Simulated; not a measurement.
This input is the reference run, YN in the rock salt structure (space group Fm-3m, No. 225), computed with LDA (PAW, no spin-orbit coupling):

Input:
```yaml
crystal:
  lattice:
    - [0, 2.409899813, 2.409899813]
    - [2.409899813, 0, 2.409899813]
    - [2.409899813, 2.409899813, 0]
  atoms:
    - { symbol: Y, position: [0, 0, 0] }
    - { symbol: N, position: [0.5, 0.5, 0.5] }
basis: { ecutwfc: 420, ecutrho_ratio: 4, xc_grid: 2, fft_grid_basis: typed }
kpoints: { mp_grid: { grid: [12, 12, 12] } }
hamiltonian:
  xc: lda
  dispersion: none
  pseudopotentials: { kind: paw }
scf: { occupations: { method: fermi_dirac, width: 0.05 }, convergence: { dr2_threshold: 0.0000000002 } }
output: { forces: true, stress: true }
checkpoint: { write: state.ck, write_every: 1000 }
```

Problem. Write the input for this change: a pure shear with ε_xy = ε_yx = 0.0029; the atoms relax in the strained cell.

Solution. 
Input:
```yaml
crystal:
  lattice:
    - [0.0069887095, 2.409899813, 2.409899813]
    - [2.409899813, 0.0069887095, 2.409899813]
    - [2.4168885225, 2.4168885225, 0]
  atoms:
    - { symbol: Y, position: [0, 0, 0] }
    - { symbol: N, position: [0.5, 0.5, 0.5] }
basis: { ecutwfc: 420, ecutrho_ratio: 4, xc_grid: 2, fft_grid_basis: typed }
kpoints: { mp_grid: { grid: [12, 12, 12] } }
hamiltonian:
  xc: lda
  dispersion: none
  pseudopotentials: { kind: paw }
scf: { occupations: { method: fermi_dirac, width: 0.05 }, convergence: { dr2_threshold: 0.0000000002 } }
relax: { f_tol: 0.005, max_steps: 50 }
output: { forces: true, stress: true }
checkpoint: { write: state.ck, write_every: 1000 }
```
This is the input that was run.

No phonon test of stability was made. The final runs are not spin-polarised.
